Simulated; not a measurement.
A 47-atom cell of Os vacancy in hcp Os, charge 0, off equilibrium (a step of a relaxation). Level of theory: PBE, PAW (plane waves to 420 eV). 4×4×4 shifted k-points, no spin polarisation. The relaxation began from host sites. No random moves were made, so the site's symmetry is held.

```
47
Lattice="8.263 0.000 0.000 0.000 9.541 0.000 0.000 0.000 8.693" Properties=species:S:1:pos:R:3 pbc="T T T"
Os     0.000     3.182     3.260
Os     1.377     0.796     3.260
Os     1.377     3.974     1.087
Os     0.000     1.589     5.433
Os     0.000     3.182     7.606
Os     1.377     0.796     7.606
Os     1.377     3.974     5.433
Os     0.000     6.359     1.087
Os     0.000     7.952     3.260
Os     1.377     5.567     3.260
Os     1.377     8.745     1.087
Os     0.000     6.359     5.433
Os     0.000     7.952     7.606
Os     1.377     5.567     7.606
Os     1.377     8.745     5.433
Os     2.754     1.589     1.087
Os     2.754     3.182     3.260
Os     4.131     0.796     3.260
Os     4.131     3.974     1.087
Os     2.754     1.589     5.433
Os     2.754     3.182     7.606
Os     4.131     0.796     7.606
Os     4.131     3.974     5.433
Os     2.754     6.359     1.087
Os     2.754     7.952     3.260
Os     4.131     5.567     3.260
Os     4.131     8.745     1.087
Os     2.754     6.359     5.433
Os     2.754     7.952     7.606
Os     4.131     5.567     7.606
Os     4.131     8.745     5.433
Os     5.508     1.589     1.087
Os     5.508     3.182     3.260
Os     6.886     0.796     3.260
Os     6.886     3.974     1.087
Os     5.508     1.589     5.433
Os     5.508     3.182     7.606
Os     6.886     0.796     7.606
Os     6.886     3.974     5.433
Os     5.508     6.359     1.087
Os     5.508     7.952     3.260
Os     6.886     5.567     3.260
Os     6.886     8.745     1.087
Os     5.508     6.359     5.433
Os     5.508     7.952     7.606
Os     6.886     5.567     7.606
Os     6.886     8.745     5.433
```

Q: Which atoms (counted from 1) feel the largest forces, and how much energy is released by the end of this relaxation?

A: 
| atom | Fx | Fy | Fz | size (eV/Å) |
|---|---|---|---|---|
| Os1 | 0.00 | -0.66 | 0.12 | 0.67 |
| Os5 | 0.00 | -0.66 | -0.12 | 0.67 |
| Os6 | -0.52 | 0.30 | -0.14 | 0.61 |
| Os2 | -0.52 | 0.30 | 0.14 | 0.61 |
| Os38 | 0.52 | 0.30 | -0.14 | 0.61 |
| Os34 | 0.52 | 0.30 | 0.14 | 0.61 |
Relaxation lowers the energy by 0.11 eV.
